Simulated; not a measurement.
Defect: interstitial H in beta Si3N4, charge state +1. Computed with PBE, PAW (plane waves to 420 eV).

Settings: 224 host sites, the relaxed PBE lattice, the Γ point alone, smearing 0.01 eV, spin-restricted, no image-charge correction. Static, classical nuclei. The charge state is imposed; whether it is stable for some Fermi level was not computed. Sites that were not tried may lie lower.

Barriers: single points on a 2×2×2 k-point mesh shifted by half a step along c at the bands' geometries.

A. one H atom jumps by itself; the atom moves 2.06 Å along (0.31, 0.12, 0.08) of the unit cell; the moving atom starts with neighbours N at 1.08, N at 1.64 Å and ends with N at 1.04; 2 Si at 2.18 Å; saddle order first order.
B. one H atom jumps by itself; the atom moves 1.88 Å along (0.17, 0.03, -0.50) of the unit cell; the moving atom starts with neighbours N at 1.04; Si at 2.18 Å and ends with N at 1.04; Si at 2.18 Å; the start lies 0.32 eV above the lowest site run; saddle order first order.

Question: Order them by forward barrier (lowest first) at the level PBE, PAW.

Answer: B (1.32 eV), A (1.75 eV)
